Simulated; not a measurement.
The reference is Si (space group Ia-3, No. 206; a = 6.659 Å).

(Cell as relaxed with PBE.)

Levels (PAW): PBE (420 eV, no SOC); PBEsol (420 eV, scalar-relativistic without spin-orbit coupling).

Each level relaxes its own structure.

```csv
base,PBE,PBEsol
volume per atom,18.45 Å³,17.98 Å³
lattice parameter a,6.659 Å,6.602 Å
band gap,zero,zero
```

Perturbation: every lattice vector is stretched by 2.83 %, atoms relaxed at fixed cell.

| quantity | PBE | PBEsol |
|---|---|---|
| pressure | -5.9 GPa | -6.3 GPa |
| energy relative to the base (free energy F) | +32 meV/atom | +33 meV/atom |
| largest internal atomic displacement | 0.024 Å | 0.025 Å |
| band gap | zero | zero |

PBE's pressure lies 0.46 GPa above PBEsol's; PBE's energy relative to the base lies 1.6 meV/atom below PBEsol's; the two agree on the band gap. Neither level is exact; PBEsol is the comparison here, not a measurement.

The cells carry an imposed strain or load. No phonon test of stability was made. This is not the structure that Si has at room temperature and ambient pressure. A zero or small gap of Si can be the functional's error rather than a property of the material.
